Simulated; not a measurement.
The reference is NiS (space group R3m, No. 160; a = 9.4065 Å, c = 3.0961 Å (hexagonal axes); non-magnetic).

Level of theory: PBEsol, PAW, cutoff 420 eV, spin-orbit coupling left out.

Base values:

* **c/a ratio**: 0.329
* **Lattice parameter a**: 9.407 Å

Perturbation: the run starts spin-polarised, with antiparallel Ni moments, in a 12-atom cell (cell doubled with q = (1/2, 1/2, 1/2) in the reciprocal basis of the base), and the cell is relaxed again.

Starting cell:

```
NiS
1.0
   -4.70327    -2.71543     2.06407
    4.70327    -2.71543     2.06407
    0.00000     5.43087     2.06407
Ni S
6 6
Direct
  0.06621   0.33080   0.33080
  0.56621   0.83080   0.83080
  0.33080   0.06621   0.33080
  0.83080   0.56621   0.83080
  0.33080   0.33080   0.06621
  0.83080   0.83080   0.56621
  0.72804   0.39094   0.39094
  0.22804   0.89094   0.89094
  0.39094   0.72804   0.39094
  0.89094   0.22804   0.89094
  0.39094   0.39094   0.72804
  0.89094   0.89094   0.22804
```

**Question.** What happens to the c/a ratio?

**Answer.** The c/a ratio is still 0.329.

**Question.** Predict the new lattice parameter a.

**Answer.** The lattice parameter a stays at 9.41 Å. The starting moments vanish, so the crystal returns to the non-magnetic state of the base. The 0.004 Å between the two relaxations is numerical scatter, not an effect of magnetic order.

No phonon test of stability was made. Both the 12-atom cell and the base started spin-polarised and ended non-magnetic. The final runs are not spin-polarised.
